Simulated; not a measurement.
Cubic perovskite TlCdF3, treated with revPBE (plane waves, PAW).

Run with plane-wave cutoff 520 eV, 8×8×8 k mesh, Fermi–Dirac smearing 0.01 eV, scalar-relativistic PAW data made under PBE.

Energies at three volumes about the minimum:

```json
[
 {"V (Å³/atom)": "18.568", "E − E_lowest (meV/atom)": "1.19"},
 {"V (Å³/atom)": "18.947", "E − E_lowest (meV/atom)": "0.00"},
 {"V (Å³/atom)": "19.326", "E − E_lowest (meV/atom)": "1.09"}
]
```

Fit a parabola by hand: where is the minimum, what lattice constant follows, and what is the bulk modulus?

Slopes: (0.00 − 1.19)/(18.947 − 18.568) = -3.140 and (1.09 − 0.00)/(19.326 − 18.947) = 2.876 meV/Å³. Curvature E″ = 2 × (2.876 − (-3.140))/(19.326 − 18.568) = 15.873 meV/Å⁶. From the middle of the first interval, the slope vanishes at V0 = 18.7575 − (-3.140)/15.873 = 18.955 Å³/atom. B = V0 E″ = 18.955 × 15.873 meV/Å³ × 0.1602 GPa per meV/Å³ = 48.2 GPa. With 5 atoms in the cube, a = (5 × 18.955)^(1/3) = 4.559 Å. The full Birch–Murnaghan fit to all volumes gives V0 = 18.947 Å³/atom and B0 = 48.1 GPa.

Note: the cell is over a tenth larger than the published one: the level's own overestimate first of all, though another phase or state, or a fault of the published cell, is possible.

The program is an electronic-structure code.
